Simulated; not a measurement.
zinc blende MgTe, (001) cell, strained to InSb (MgTe held in this type, which need not be the stable form; held in plane at the lattice of InSb): strain +2.02 and +2.02 % in plane, -2.78 % along the normal after relaxing.

```
CELL_PARAMETERS angstrom
      4.69647     0.00000     0.00000
      0.00000     4.69647     0.00000
      0.00000     0.00000     6.32918
ATOMIC_POSITIONS crystal
  Mg 0.00000 0.00000 0.00000
  Te 0.50000 0.00000 0.25000
  Mg 0.50000 0.50000 0.50000
  Te 0.00000 0.50000 0.75000
```

Levels used, each named beside its values: PBE (plane waves to 420 eV, PAW); PBE with spin-orbit coupling (plane waves to 420 eV, PAW); HSE06 (plane waves to 420 eV, PAW); HSE06 with spin-orbit coupling (plane waves to 420 eV, PAW). Geometries and values that name no level are of the first. Values not marked SOC have no spin–orbit coupling. Its k-point mesh 7×7×5, Fermi–Dirac width 0.01 eV. HSE06 ran on meshes of its own (4×4×3); its edges and gaps are taken over the mesh and over extra points off it, mostly where PBE has its edges.

All levels ran on one geometry.

| level | mesh | gap (eV) | valence edge over the mean potential (eV) | conduction edge (eV) |
|---|---|---|---|---|
| PBE | 7×7×5 | 2.18 | -0.41 | 1.78 |
| HSE06 | 4×4×3 | 3.02 | -0.93 | 2.09 |
| PBE+SOC | 7×7×5 | 1.96 | -0.18 | 1.78 |
| HSE06+SOC | 4×4×3 | 2.77 | -0.68 | 2.09 |
